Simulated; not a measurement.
## What ↑↓↑↓↓↑↑↓ start, q = (0, 1/2, 1/2), 16 atoms does to NiSi

Consider NiSi (space group P2_13, No. 198; a = 4.4681 Å; non-magnetic; a cell from a computed database, its experimental status unchecked).

One thing is altered: the moments start antiparallel in the pattern ↑↓↑↓↓↑↑↓ in a 16-atom cell (cell doubled with q = (0, 1/2, 1/2) in the reciprocal basis of the base), and the cell is relaxed again.

All numbers come from PBEsol/PAW, scalar-relativistic without spin-orbit coupling. Settings: 9×9×9 k-points, 0.05 eV Fermi–Dirac smearing, for the changed cell.

- Space group (of the atoms, moments ignored): P2_13 (No. 198) within 0.01 Å, as in the base; the slightly unequal cell edges below are left over from the relaxation
- Shortest interatomic distance: 2.341 Å (base 2.342 Å)
- Energy relative to the base (σ→0): 0.00 eV/atom (to 0.01 eV only: unlike meshes or grids)
- Band gap: zero (base zero)

Final structure:

```yaml
crystal:
  lattice:
    - [4.46648, 0.00000, 0.00000]
    - [0.00000, 4.46857, 0.00000]
    - [0.00000, 0.00000, 4.46857]
  atoms:
    - { symbol: Si, position: [0.34647, 0.84639, 0.84652] }
    - { symbol: Si, position: [0.15353, 0.15361, 0.34652] }
    - { symbol: Si, position: [0.84647, 0.65361, 0.15348] }
    - { symbol: Si, position: [0.65353, 0.34639, 0.65348] }
    - { symbol: Ni, position: [0.64899, 0.14912, 0.14893] }
    - { symbol: Ni, position: [0.85101, 0.85088, 0.64893] }
    - { symbol: Ni, position: [0.14899, 0.35088, 0.85107] }
    - { symbol: Ni, position: [0.35101, 0.64912, 0.35107] }
```

Cost of the whole job for the changed cell (relaxation, final SCF and bands): about 2.0 core-hours (a rough figure).

No phonon test of stability was made. Seeded moments were not kept for ↑↓↑↓↓↑↑↓ start, q = (0, 1/2, 1/2), 16 atoms and the base. All final runs are without spin polarisation.
